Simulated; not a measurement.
A 16-atom cell of Cd(Se,Te) started in the zinc blende structure, site fractions Se 0.625, Te 0.375, short-range order -0.07 in the first shell of the mixed sites and -0.6 in the second (0 is random, a negative value favours unlike neighbours), space group P1 at the end. The mixed sublattice has 8 sites.

The mixing enthalpy is taken against the end members in the zinc blende type (which need not be the stable form of CdSe), relaxed in the same cell and mesh.

Values marked by level come from PBE (plane waves to 420 eV, PAW); HSE06 (plane waves to 420 eV, PAW). Geometries and values that name no level are of the first. Scalar-relativistic, without spin–orbit coupling; with elements this heavy it can move edges by tenths of an eV. Its k-point mesh 4×4×4, Fermi–Dirac width 0.01 eV. HSE06 ran on meshes of its own (3×3×3); its edges and gaps are taken over the mesh and over extra points off it, mostly where PBE has its edges.

```tsv
cell	energy at zero smearing (eV)	PBE gap (eV)
CdSe	-109798.369	0.495
CdTe	-121882.709	0.583
Cd8Se5Te3	-114329.737	0.214
```

### Question
Work out the mixing enthalpy per mixed site and the interaction parameter Ω of a regular solution, and the gap bowing b.

### Answer
With x = 3/8 of the second end member, ΔH = [-114329.737 − 5/8 × (-109798.369) − 3/8 × (-121882.709)] / 8 = 33 meV against the separate end members. Ω = ΔH / x(1 − x) = 139 meV. b = [0.625 × 0.495 + 0.375 × 0.583 − 0.214] / x(1 − x) = 1.3 eV, from this one small, partly ordered cell; a random alloy's values can differ.
